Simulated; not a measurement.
NH3 on the 1x1 (100) surface of rock-salt TiN (cut with top plane N + Ti), one in a 2x2 cell, energies for each (36.1 Å²). Energies are against NH3(g), without zero-point or thermal terms; each row is named by its start.

Host crystal: rock-salt TiN, a metal or without a clear band gap (PBE).

These are PBE (plane waves to 420 eV, PAW) values and carry that method's errors.

Set-up: 36 atoms, 6.5 Å thick at the start under the adsorbate (thin: gaps and levels are the slab's own); mesh 5x5x1; 0.1 eV smearing; dipole correction on; 16 atoms held, the rest relaxed; each run with such symmetry as its start has; no spin, no spin-orbit, no U, no dispersion correction.

A negative adsorption energy means that the adsorbate is more stable on the surface than in its reference. Starts that drift may end in the same place. Heights count from the host atoms within 0.3 Å of the top one.

```csv
starting site,E_ads (eV),height (Å),nearest host atom (Å),bonded to,Δ work function (eV),lateral drift (Å)
top N,-0.08,3.39,N 3.36,none within bonding distance,-0.11,0.6
top Ti,-0.54,2.32,Ti 2.32,Ti,-1.11,0.0
hollow N-N-Ti-Ti,-0.02,3.33,N 3.54,none within bonding distance,-1.09,0.1
bridge N-Ti (span 2.1 Å),-0.54,2.32,Ti 2.32,Ti,-1.11,1.1
```
